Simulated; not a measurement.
A 65-atom cell of C on the N site + 1 H in zinc-blende BN, charge 0, off equilibrium (a step of a relaxation). Computed with PBE, PAW (plane waves to 420 eV). 2×2×2 shifted k-points, no spin polarisation. The relaxation began from host sites, with small random moves. Other starts of this defect can end lower.

```
65
Lattice="7.250 0.000 0.000 0.000 0.000 -7.250 0.000 7.250 0.000" Properties=species:S:1:pos:R:3 pbc="T T T"
B      0.022    -0.020     0.018
B      0.158     1.757    -1.682
B      1.833     1.817     0.016
B      1.838    -0.016    -1.805
C      0.941     2.742    -0.876
N      0.928     0.890    -2.713
N      2.746     0.894    -0.900
N      2.739     2.722    -2.731
B      0.016     3.628     0.010
B      0.007     5.430    -1.807
B      1.823     5.433     0.009
B      1.830     3.624    -1.807
N      0.916     6.335    -0.902
N      0.912     4.538    -2.731
N      2.746     4.544    -0.902
N      2.731     6.339    -2.717
B      0.010    -0.010    -3.623
B      0.011     1.814    -5.447
B      1.837     1.818    -3.622
B      1.818     0.001    -5.435
N      0.917     2.716    -4.531
N      0.918     0.892    -6.324
N      2.727     0.906    -4.530
N      2.738     2.719    -6.329
B      0.040     3.643    -3.651
B      0.013     5.438    -5.432
B      1.816     5.437    -3.626
B      1.827     3.629    -5.438
N      0.909     6.349    -4.521
N      0.912     4.550    -6.325
N      2.724     4.538    -4.529
N      2.727     6.347    -6.339
B      3.633    -0.002    -0.002
B      3.623     1.810    -1.804
B      5.448     1.818     0.011
B      5.438    -0.020    -1.807
N      4.540     2.716    -0.902
N      4.532     0.908    -2.728
N      6.350     0.890    -0.892
N      6.284     2.756    -2.768
B      3.626     3.633     0.004
B      3.636     5.439    -1.808
B      5.445     5.437     0.000
B      5.425     3.646    -1.791
N      4.542     6.347    -0.907
N      4.536     4.534    -2.719
N      6.337     4.541    -0.908
N      6.350     6.343    -2.717
B      3.625    -0.009    -3.630
B      3.620     1.813    -5.449
B      5.360     1.822    -3.713
B      5.442    -0.004    -5.443
N      4.514     2.733    -4.555
N      4.540     0.905    -6.342
N      6.339     0.911    -4.535
N      6.341     2.721    -6.330
B      3.625     3.629    -3.625
B      3.630     5.439    -5.439
B      5.444     5.436    -3.625
B      5.442     3.629    -5.444
N      4.539     6.341    -4.531
N      4.540     4.538    -6.345
N      6.350     4.529    -4.529
N      6.350     6.340    -6.339
H     -0.932     1.661    -2.490
```

Question: Which atoms (counted from 1) feel the largest forces, and how much energy is released by the end of this relaxation?

Answer: 
```json
[
 {"atom": "H65", "Fx": "-0.20", "Fy": "1.93", "Fz": "-0.15", "size (eV/Å)": "1.94"},
 {"atom": "N40", "Fx": "-0.14", "Fy": "-1.06", "Fz": "-0.04", "size (eV/Å)": "1.07"},
 {"atom": "B2", "Fx": "0.66", "Fy": "-0.69", "Fz": "0.42", "size (eV/Å)": "1.04"},
 {"atom": "B51", "Fx": "0.00", "Fy": "-0.28", "Fz": "-0.20", "size (eV/Å)": "0.35"},
 {"atom": "C5", "Fx": "-0.13", "Fy": "-0.04", "Fz": "-0.24", "size (eV/Å)": "0.28"},
 {"atom": "B25", "Fx": "-0.07", "Fy": "-0.24", "Fz": "0.07", "size (eV/Å)": "0.26"}
]
```
Relaxation lowers the energy by 0.89 eV.
